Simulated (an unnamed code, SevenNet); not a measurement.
1T (CdI2-type) CaI2: properties by level of theory

```
level (code)           lattice parameter a (Å)  c axis length (Å)
---------------------  -----------------------  -----------------
SevenNet-l3i5                            4.556              7.429
PBE (unnamed code)                             4.543              7.835
PBE-D4 (unnamed code)                          4.437              6.909
rVV10 (unnamed code)                           4.481              6.905
r²SCAN-D4 (unnamed code)                       4.490              7.055
r²SCAN+rVV10 (unnamed code)                    4.467              6.974
```

Caveats: the cell comes from a level without a dispersion term, which matters for the spacing of layers, chains or molecules (PBE). The unnamed code's density-functional and Hartree–Fock values are scalar-relativistic unless marked +SOC, with PAW data made under PBE.

The computed numbers hold no vibrational or temperature effects.

The unnamed code is an electronic-structure program.
